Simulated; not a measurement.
Take NbAs (space group I4_1md, No. 109; a = 3.439 Å, c = 11.593 Å) as the base.

One thing is altered: every As is replaced by Au, then cell and atoms are relaxed.

Levels (PAW): PBEsol (420 eV, scalar-relativistic without spin-orbit coupling); r2SCAN (500 eV, spin-orbit coupling left out).

The geometry is relaxed with PBEsol. NbAu doesn't keep the NbAs structure: it relaxes to a different, twelve-coordinated one (space group I4_1/amd, No. 141; a = 4.048 Å, c = 8.370 Å), and the pressures are for that cell.

```
Property           Value
---------------  -------
PBEsol pressure  0.0 GPa
```

With r2SCAN at the same geometry, the pressure goes from zero to 4.8 GPa.

The other levels were not relaxed again; they use the same geometry. Swap products start from the parent's structure and symmetry; they can be hypothetical, and stability was not tested. No spin polarisation for NbAu.
